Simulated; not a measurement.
The starting structures come from a database of crystals and need not be the phases stable at ambient conditions.

Inside the gap of an insulator the Bloch states are evanescent, with a wavenumber k + iκ along the transport direction.

Given:

```yaml
crystal:
  lattice:
    - [4.25132, 0.00000, 0.00000]
    - [0.00000, 4.25132, 0.00000]
    - [2.12566, -2.12566, 3.00614]
  atoms:
    - { symbol: Cs, position: [0.00000, 0.00000, 0.00000] }
    - { symbol: F, position: [0.50000, 0.50000, 0.00000] }
```

The cell is taken as given.

Transport runs along the normal of the first two printed cell vectors, the (001) plane of the conventional cell.

The gap is the functional's own, uncorrected, and κ follows it; spin-orbit coupling is left out. Mid-gap means the computed energy nearest the middle.

Problem. Give the band gap and the smallest decay constant κ at mid-gap that r2SCAN yields.

Solution. Gap 6.14 eV on a 10×10×10 mesh; κ = 0.408 1/Å, at the zone centre.
